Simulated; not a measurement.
Base system: BaTe in the rock salt structure (space group Fm-3m, No. 225; a = 7.064 Å). Axes: x, y, z lie along the cube axes.

Structures relaxed with PBE (PAW; 420 eV plane waves; scalar-relativistic without spin-orbit coupling).

Base:

Simulated powder pattern, Cu Kα, λ = 1.54184 Å (kinematic, ideal powder, no thermal factors, no anomalous dispersion; the 10 strongest lines at most, above 2 %, up to 2θ = 90°):

```json
[
 {"2θ (°)": "25.21", "I/Imax (%)": "100", "hkl": "(200)"},
 {"2θ (°)": "35.96", "I/Imax (%)": "79", "hkl": "(220)"},
 {"2θ (°)": "44.42", "I/Imax (%)": "29", "hkl": "(222)"},
 {"2θ (°)": "51.76", "I/Imax (%)": "14", "hkl": "(400)"},
 {"2θ (°)": "58.42", "I/Imax (%)": "38", "hkl": "(420)"},
 {"2θ (°)": "64.64", "I/Imax (%)": "28", "hkl": "(422)"},
 {"2θ (°)": "76.24", "I/Imax (%)": "8.7", "hkl": "(440)"},
 {"2θ (°)": "81.80", "I/Imax (%)": "18", "hkl": "(442)"},
 {"2θ (°)": "87.29", "I/Imax (%)": "13", "hkl": "(620)"}
]
```

Now apply this change: biaxial strain +2.08 %, plane normal [111], relaxed out of plane (Cartesian); in-plane vectors clamped, the third vector and the atoms free.

After the change:

Simulated powder pattern, Cu Kα, λ = 1.54184 Å (kinematic, ideal powder, no thermal factors, no anomalous dispersion; the 10 strongest lines at most, above 2 %, up to 2θ = 90°):

```
2θ (°)  d (Å)  I/Imax (%)       hkl
------  -----  ----------  --------
25.05   3.555         100     (200)
35.20   2.550          41  (2 0 -2)
36.23   2.480          38     (220)
43.69   2.072          22  (2 2 -2)
51.40   1.778          14     (400)
57.30   1.608          20  (4 0 -2)
58.71   1.573          18     (420)
63.16   1.472         7.4  (2 2 -4)
63.83   1.458          14  (4 2 -2)
79.95   1.200         7.6  (4 2 -4)
```

The indices refer to the base's conventional cell; one index is shown for lines that coincide. The space group is now R-3m (No. 166).

Stability against distortions was not tested.
